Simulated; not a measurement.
Formation energies nitrides: HSE06 from PBE

Each is the energy of the compound less that of its elements in their usual solids (graphite, black P, α-B, solid Br, I and Hg) or diatomic gases, per atom. Values in eV/atom. Rows that turn metallic or change their spin order or moment between the two levels are left out.

All numbers come from an electronic-structure code, plane waves with PAW, the program's default PAW set, cutoff 420 eV. The structures are at rest with PBE; other levels are single points on them. HSE06 runs on coarser k-point meshes, mended by the PBE difference between the two meshes. Neutral cells; Fermi-Dirac smearing of at most 0.10 eV in the solids, energies taken to zero width. The lattices are those relaxed with PBE, so at other levels the solids can be strained, which adds to the spread. A dispersion term (D3(BJ), or D4 for r2SCAN) was computed beside these levels and is taken off wherever the name lacks it. No zero-point or thermal terms. Spin-orbit coupling is left out. The d electrons get no Hubbard U. † marks rows with a model cell or a structure that isn't matched here to a measured phase.
- A relaxation starts from a structure prepared with the learned potential CHGNet (row 2; row 6).
- A relaxation runs on a coarser mesh than the energies (row 2; row 6).
- The compound or the solid of one of its elements is metallic or holds partly filled levels, where a hybrid on a coarse mesh is less sure (row 1; row 2; row 3; row 4; row 6).

| system | spin state with PBE | PBE | HSE06 |
|---|---|---|---|
| 1. LaN (Pnma, slightly distorted rock salt) | solids without spin | -1.27 | -1.36 |
| 2. LaAl7N8 (Cm) † | solids without spin | -1.18 | -1.30 |
| 3. GaN (Pnma) † | solids without spin | -0.31 | -0.41 |
| 4. Cu3N (Pm-3m) | solids without spin | 0.30 | 0.19 |
| 5. Si3N4 (Cmcm) † | solids without spin | -0.41 | -0.50 |
| 6. Zn3N2 (anti-bixbyite) † | solids without spin | 0.13 | [?] |

Q: What does a linear fit of the HSE06 value to the PBE value predict for the withheld row, and how well does it hold?

A: With x = the PBE value and y = the HSE06 value, the five complete rows give Σx = -2.87, Σy = -3.38, Σx² = 3.3595, Σxy = 3.6503. The slope is b = (nΣxy − ΣxΣy)/(nΣx² − (Σx)²) = 0.999 and the intercept a = (Σy − bΣx)/n = -0.103 eV/atom. The fitted rows themselves scatter about the line by 0.01 eV/atom (root mean square; median size 0.01), most for row 2 (-0.02). For row 6, x = 0.13 gives y = -0.103 + (0.999) × (0.13) = 0.03 eV/atom. The run itself gives 0.07 eV/atom, so the line misses by 0.04 eV/atom.
